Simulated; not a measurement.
```
CELL_PARAMETERS angstrom
      0.00000     3.59121     3.53735
      3.59121     0.00000     3.53735
      3.59121     3.59121     0.00000
ATOMIC_POSITIONS crystal
  K  0.00000 0.00000 0.00000
  I  0.50000 0.50000 0.50000
```

No spin polarisation.

Calculations: plane-wave PAW DFT at the PBE level (unnamed code 420 eV), no spin-orbit coupling. Settings: 8×8×8 k-points, 0.05 eV Fermi–Dirac smearing.

### Question
Predict the gap character, band gap and pressure.

### Answer
Gap character: direct at Γ
Band gap: 3.89 eV
Pressure (mean of the normal stresses, compression positive): 1.7 kbar

With I present, leaving out spin-orbit coupling can change the band edges. The cells carry an imposed strain or load. Whether these cells are dynamically stable was not tested. The cell was made from KI in the rock salt structure (space group Fm-3m, No. 225) by this change: uniaxial strain ε_zz = −1.50 %.
